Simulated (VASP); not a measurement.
# AlN: energy against strain

AlN (wurtzite, P6_3mc, 10.632 Å³/atom and stress up to 0.25 GPa in the relaxed cell, c along z) under a strain ε along a direction in the basal plane (axis x), the other axes held. PBE in VASP (plane waves, PAW), 600 eV, 12×12×6 Γ-centred mesh, Gaussian smearing 0.05 eV; ions are relaxed, or left where forces stay under 0.02 eV/Å, within the symmetry of each cell.

Here s stands for strain and y for E less E0.

```
strain (%)  E less E0 (meV/atom)
----------  --------------------
-1.50                       2.78
-1.00                       1.20
-0.50                       0.28
0.00                        0.00
0.50                        0.33
1.00                        1.27
1.50                        2.80
3.00                           ?
```

Fit y of the 7 rows that show it with a parabola. Least squares gives y = -0.004 + 0.0179·s + 1.2414·s². Residuals (row less fit): 0.018, -0.020, -0.017, 0.004, 0.015, 0.015, -0.016; standard error 0.021 (degrees of freedom: 4). Twice the quadratic coefficient over the volume, 2 × 1.2414 meV × 10⁴ × 0.1602 / 10.632 Å³, is the elastic constant C11 = 374 ± 3 GPa (± standard error of the fit, which holds the terms cut off).

Task: What does the fit predict for y at s = 3.00, and how far is the calculated value from it?

Result: y = -0.004 + 0.0179 × 3.0 + 1.2414 × 3.0² = 11.222 meV/atom. The calculation gives 10.82 meV/atom, 0.402 meV/atom below the prediction (3.7 % of the range of y in the table). The row lies outside the fitted rows, so this is an extrapolation. From the scatter of the fitted rows alone, a prediction at this place has a standard error of 0.079 meV/atom, so the miss is 5.1 times that.

A polynomial of degree 3 through the 12 other runs of the series gives 10.80 there, so most of the miss is curvature that the fit leaves out. Rows are the converged runs of the series near zero and its far end; series whose fitted rows scatter by over a few per cent of the range, as at a crossing or softening among them, aren't shown in this form, nor equations of state whose B0' disagrees with the runs' pressures. Most that stay on the fit to the last digits aren't either.
